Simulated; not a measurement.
Start of a relaxation of AlN/B0.25Al0.75N wurtzite (10-10) superlattice on AlN (the alloy is one fixed pattern in a 16-atom cell, repeated, and so ordered):

```
CELL_PARAMETERS angstrom
      6.26046     0.00000     0.00000
      0.00000     5.01815     0.00000
      0.00000     0.00000    25.88657
ATOMIC_POSITIONS crystal
  Al 0.00000 0.00000 0.00000
  Al 0.50000 0.00000 0.00000
  N  0.00000 0.37600 0.00000
  N  0.50000 0.37600 0.00000
  Al 0.25000 0.50000 0.03491
  Al 0.75000 0.50000 0.03491
  N  0.25000 0.87600 0.03491
  N  0.75000 0.87600 0.03491
  Al 0.25000 0.00000 0.10472
  Al 0.75000 0.00000 0.10472
  N  0.25000 0.37600 0.10472
  N  0.75000 0.37600 0.10472
  Al 0.00000 0.50000 0.13963
  Al 0.50000 0.50000 0.13963
  N  0.00000 0.87600 0.13963
  N  0.50000 0.87600 0.13963
  Al 0.00000 0.00000 0.20944
  Al 0.50000 0.00000 0.20944
  N  0.00000 0.37600 0.20944
  N  0.50000 0.37600 0.20944
  Al 0.25000 0.50000 0.24435
  Al 0.75000 0.50000 0.24435
  N  0.25000 0.87600 0.24435
  N  0.75000 0.87600 0.24435
  Al 0.25000 0.00000 0.31416
  Al 0.75000 0.00000 0.31416
  N  0.25000 0.37600 0.31416
  N  0.75000 0.37600 0.31416
  Al 0.00000 0.50000 0.34907
  Al 0.50000 0.50000 0.34907
  N  0.00000 0.87600 0.34907
  N  0.50000 0.87600 0.34907
  Al 0.00000 0.00000 0.41889
  Al 0.50000 0.00000 0.41889
  N  0.00000 0.37600 0.41889
  N  0.50000 0.37600 0.41889
  Al 0.25000 0.50000 0.45117
  Al 0.75000 0.50000 0.45117
  N  0.25000 0.87600 0.45117
  N  0.75000 0.87600 0.45117
  Al 0.25000 0.00000 0.51574
  B  0.75000 0.00000 0.51574
  N  0.25000 0.37600 0.51574
  N  0.75000 0.37600 0.51574
  B  0.00000 0.50000 0.54802
  Al 0.50000 0.50000 0.54802
  N  0.00000 0.87600 0.54802
  N  0.50000 0.87600 0.54802
  Al 0.00000 0.00000 0.61259
  Al 0.50000 0.00000 0.61259
  N  0.00000 0.37600 0.61259
  N  0.50000 0.37600 0.61259
  Al 0.25000 0.50000 0.64487
  Al 0.75000 0.50000 0.64487
  N  0.25000 0.87600 0.64487
  N  0.75000 0.87600 0.64487
  Al 0.25000 0.00000 0.70944
  B  0.75000 0.00000 0.70944
  N  0.25000 0.37600 0.70944
  N  0.75000 0.37600 0.70944
  B  0.00000 0.50000 0.74173
  Al 0.50000 0.50000 0.74173
  N  0.00000 0.87600 0.74173
  N  0.50000 0.87600 0.74173
  Al 0.00000 0.00000 0.80630
  Al 0.50000 0.00000 0.80630
  N  0.00000 0.37600 0.80630
  N  0.50000 0.37600 0.80630
  Al 0.25000 0.50000 0.83858
  Al 0.75000 0.50000 0.83858
  N  0.25000 0.87600 0.83858
  N  0.75000 0.87600 0.83858
  Al 0.25000 0.00000 0.90315
  B  0.75000 0.00000 0.90315
  N  0.25000 0.37600 0.90315
  N  0.75000 0.37600 0.90315
  B  0.00000 0.50000 0.93543
  Al 0.50000 0.50000 0.93543
  N  0.00000 0.87600 0.93543
  N  0.50000 0.87600 0.93543
```

The numbers are results of PBE (plane waves to 420 eV, PAW), not measurements. No spin–orbit coupling. Its k-point mesh 4×5×1, Fermi–Dirac width 0.01 eV.

Held fixed: cell quantities a, b, angles; free forces relaxed under 0.025 eV/Å.

Problem. What does it relax into, and how much energy is released?

Solution. The energy falls by 9.091 eV, and the end has space group P2_1.

```
CELL_PARAMETERS angstrom
      6.26046     0.00000     0.00000
      0.00000     5.01815     0.00000
      0.00000     0.00000    26.02133
ATOMIC_POSITIONS crystal
  Al 0.99150 0.99763 0.99971
  Al 0.50541 0.00246 0.00182
  N  0.99698 0.38805 0.99601
  N  0.50030 0.38204 0.00373
  Al 0.24525 0.50252 0.03396
  Al 0.75238 0.50336 0.03535
  N  0.24708 0.88509 0.03377
  N  0.75056 0.88372 0.03723
  Al 0.24827 0.00312 0.10390
  Al 0.75028 0.00362 0.10573
  N  0.24653 0.38500 0.10376
  N  0.75192 0.38453 0.10483
  Al 0.00021 0.50355 0.13969
  Al 0.49849 0.50301 0.13853
  N  0.00106 0.88471 0.13978
  N  0.49763 0.88489 0.13914
  Al 0.00103 0.00335 0.20913
  Al 0.49883 0.00322 0.20863
  N  0.00067 0.38484 0.20908
  N  0.49932 0.38484 0.20812
  Al 0.25117 0.50322 0.24359
  Al 0.74897 0.50335 0.24309
  N  0.25068 0.88484 0.24410
  N  0.74933 0.88484 0.24314
  Al 0.25151 0.00301 0.31369
  Al 0.74979 0.00355 0.31253
  N  0.25237 0.38489 0.31308
  N  0.74894 0.38470 0.31244
  Al 0.99972 0.50362 0.34649
  Al 0.50173 0.50311 0.34832
  N  0.99808 0.88453 0.34739
  N  0.50347 0.88500 0.34846
  Al 0.99762 0.00336 0.41687
  Al 0.50475 0.00251 0.41826
  N  0.99944 0.38372 0.41499
  N  0.50292 0.38509 0.41845
  Al 0.24459 0.50245 0.45040
  Al 0.75850 0.49762 0.45251
  N  0.24970 0.88204 0.44849
  N  0.75302 0.88804 0.45621
  Al 0.24229 0.99384 0.51679
  B  0.75958 0.97840 0.51523
  N  0.22374 0.38650 0.52040
  N  0.77844 0.34176 0.51942
  B  0.98960 0.47985 0.54751
  Al 0.51084 0.49397 0.54800
  N  0.96915 0.84139 0.54370
  N  0.53226 0.88651 0.54389
  Al 0.98885 0.99846 0.61049
  Al 0.51076 0.00233 0.61409
  N  0.99575 0.38784 0.60556
  N  0.50306 0.38286 0.61694
  Al 0.23987 0.50209 0.64379
  Al 0.76094 0.49869 0.64730
  N  0.24730 0.88314 0.64117
  N  0.75420 0.88762 0.65220
  Al 0.24035 0.99383 0.71037
  B  0.76049 0.97793 0.71026
  N  0.21950 0.38712 0.71404
  N  0.78056 0.34232 0.71392
  B  0.98952 0.47792 0.74197
  Al 0.50965 0.49383 0.74185
  N  0.96944 0.84233 0.73830
  N  0.53050 0.88712 0.73818
  Al 0.98906 0.99869 0.80492
  Al 0.51013 0.00209 0.80843
  N  0.99580 0.38763 0.80002
  N  0.50270 0.38314 0.81104
  Al 0.23924 0.50234 0.83813
  Al 0.76114 0.49846 0.84173
  N  0.24694 0.88287 0.83527
  N  0.75425 0.88784 0.84666
  Al 0.23916 0.99397 0.90422
  B  0.76040 0.97986 0.90471
  N  0.21774 0.38652 0.90833
  N  0.78085 0.34139 0.90852
  B  0.99042 0.47840 0.93699
  Al 0.50771 0.49385 0.93543
  N  0.97156 0.84178 0.93280
  N  0.52626 0.88651 0.93182
```
